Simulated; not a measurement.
A self-consistent single point of zinc-blende GaN (2 atoms in the cell; R3m, since one atom is displaced) with the unnamed code.

Method: PBE (plane waves, PAW; the unnamed code).

The change in words: lattice scaled by 0.98; kpoints.mp_grid.grid: 9 9 9 → 15 15 15. Reference geometry:
```
CELL_PARAMETERS angstrom
      0.00000     2.24870     2.24870
      2.24870     0.00000     2.24870
      2.24870     2.24870     0.00000
ATOMIC_POSITIONS crystal
  Ga 0.00642 0.00642 0.00642
  N  0.25000 0.25000 0.25000
```

Reference input (self-consistent single point, DFT, PBE, plane waves, default PAW files): basis.ecutwfc = 30.9 Ry; kpoints.mp_grid.grid = 9 9 9; hamiltonian.xc = pbe; hamiltonian.pseudopotentials = {kind: paw} (the program's default PAW files); scf.occupations.method = fermi_dirac; scf.occupations.width = 0.0015 Ry. This run's input differs from it in these lines:

Unnamed-code input:
```diff
@@ -2,5 +2,5 @@
   lattice:
-    - [0.000000, 2.248700, 2.248700]
-    - [2.248700, 0.000000, 2.248700]
-    - [2.248700, 2.248700, 0.000000]
+    - [0.000000, 2.203726, 2.203726]
+    - [2.203726, 0.000000, 2.203726]
+    - [2.203726, 2.203726, 0.000000]
   atoms:
@@ -12,3 +12,3 @@
   mp_grid:
-    grid: [9, 9, 9]
+    grid: [15, 15, 15]
 hamiltonian:
```

Output (repeated stretches shortened):

```
SCF iter   1: F=—  HF=-4167.766243 eV  |F-HF|=—  |Δ(HF+E_count)|=         —  Δρ=8.29e-4  dr2=6.11e-5  ethr=1.77e-3  ⟨swp⟩=5.1  Hψ=24161  notcnv=0
all-band conjugate gradients solve this SCF's bands
preconditioner: auto → none
SCF iter   2: F=—  HF=-4167.766528 eV  |F-HF|=—  |Δ(HF+E_count)|=   2.86e-4  Δρ=3.82e-4  dr2=1.15e-5  ethr=3.40e-7  ⟨swp⟩=2.4  Hψ=10674  notcnv=0
SCF iter   3: F=—  HF=-4167.766576 eV  |F-HF|=—  |Δ(HF+E_count)|=   4.74e-5  Δρ=1.50e-4  dr2=2.03e-6  ethr=6.41e-8  ⟨swp⟩=2.0  Hψ=7341  notcnv=0
SCF iter   4: F=—  HF=-4167.766585 eV  |F-HF|=—  |Δ(HF+E_count)|=   8.66e-6  Δρ=2.32e-5  dr2=7.74e-8  ethr=1.13e-8  ⟨swp⟩=2.0  Hψ=7568  notcnv=0
iter 5 did not close the SCF: its close was put off for the readings that it lacked (scf_convergence_deferred on its scf_iter line)
SCF iter   5: F=-4167.766585 eV  HF=-4167.766585 eV  |F-HF|=2.40e-9  |Δ(HF+E_count)|=   4.69e-8  Δρ=1.02e-5  dr2=7.86e-9  ethr=4.30e-10  ⟨swp⟩=2.0  Hψ=7567  notcnv=0
SCF iter   6: F=-4167.766585 eV  HF=-4167.766585 eV  |F-HF|=1.00e-11  |Δ(HF+E_count)|=   3.06e-9  Δρ=4.85e-7  dr2=2.69e-11  ethr=4.37e-11  ⟨swp⟩=1.9  Hψ=13899  notcnv=0
SCF 1 converged in 6 iterations: F = -4167.766585 eV  dr2 = 2.69e-11
Free energy (F): -4167.766585 eV
Internal energy: -4167.766585 eV  (E = F + TS)
E sigma→0 (E₀):  -4167.766585 eV
Fermi energy:    11.818453 eV
--- Forces (eV/Å), atoms counted from 1 ---
  atom   1  Ga    -0.48597504    -0.48597504    -0.48597504
  atom   2  N      0.48597194     0.48597194     0.48597194
--- Stress (GPa, compression-positive) ---
       20.355699       2.985684       2.985684
        2.985684      20.355699       2.985684
        2.985684       2.985684      20.355699
  P = ⅓ Tr σ = 20.3557 GPa (203.557 kbar)
  The stress holds the Pulay correction. Without it, at fixed plane waves, as pw.x and ABINIT print it: P = 19.8135 GPa
```

The run converged in 6 iterations. Against the reference run the free energy goes up by 54.6 meV/atom, the pressure goes from 6.57 to 20.36 GPa, the largest force goes from 0.719 to 0.842 eV/Å and the gap on the mesh goes from 1.703 to 2.093 eV.

The starting cell has typed, rounded lattice constants, without a prior relaxation at this level. Its lattice was rescaled by up to half a per cent. One atom was moved a little off its site on purpose. For this run, on top of that: lattice scaled by 0.98. With a pressure of about 20 GPa the cell is away from its equilibrium volume at this level. The unnamed code's pressure includes its estimate of the finite-basis (Pulay) stress. Without the estimate this run gives 19.81 GPa.
